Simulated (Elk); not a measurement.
# A short convergence ladder for K (Im-3m, 1 atom in the cell)

```
K
1.0
   -2.65320     2.65320     2.65320
    2.65320    -2.65320     2.65320
    2.65320     2.65320    -2.65320
K
1
Direct
  0.00000   0.00000   0.00000
```

Base method: PBE, all-electron FP-LAPW, Elk's shipped species files, APW+lo basis with extra local orbitals run with Elk 10.2.4.

Base settings: xctype = 20; rgkmax = 8; stype = 3; swidth = 0.00367493 Ha; ngridk = 3 3 3; gmaxvr = 14 1/bohr; nxlo = 2; lorbcnd = true; lmaxi = 2.

**The density cutoff**

The second cell is the first with its lattice scaled by 0.98.

The mesh stays at the base's, so the ladder's end is converged at best in this setting alone.

Only quantities that move along the ladder and can be compared are tabulated.

| gmaxvr | free energy less the last step's (meV/atom) | energy of the compressed cell less the first (meV/atom) |
|---|---|---|
| 5.8 1/bohr | -4.16 | 0.55 |
| 6.7 1/bohr | -4.16 | 0.55 |
| 7.5 1/bohr | -0.19 | 0.11 |
| 8.2 1/bohr | 0.30 | -0.63 |
| 9.4 1/bohr | -0.15 | -0.45 |
| 10.5 1/bohr | -0.11 | -0.48 |
| 11.5 1/bohr | -0.07 | -0.44 |
| 14 1/bohr | 0.00 | -0.47 |

Coarsest gmaxvr that holds the energy of the compressed cell less the first within 0.2 meV/atom of the last step, with all finer ones: 8.2 1/bohr; the step before is off by 0.58 meV/atom.

Coarsest gmaxvr that holds the free energy within 2 meV/atom of the last step, with all finer ones: 7.5 1/bohr; the step before is off by 4.2 meV/atom.

The first two rows are in effect one setting: Elk raises gmaxvr to at least twice the plane-wave cutoff gkmax (3.33 1/bohr here), so the run set to 5.8 1/bohr really used about 6.7 1/bohr. Their agreement is no sign of convergence: both lie about 4.2 meV/atom from the last step in the free energy.

On the base run: the starting cell has typed, rounded lattice constants, without a prior relaxation at this level. Its lattice was rescaled by up to half a per cent. Values depend on the basis (sphere radii, cutoffs, local orbitals), which need not be converged. Without a gap this mesh is coarse (it stands for a supercell whose shortest vector is 14 Å).

Left out of this page: 2 runs of the series outside the window shown, repeating another row's setting, or not comparable.
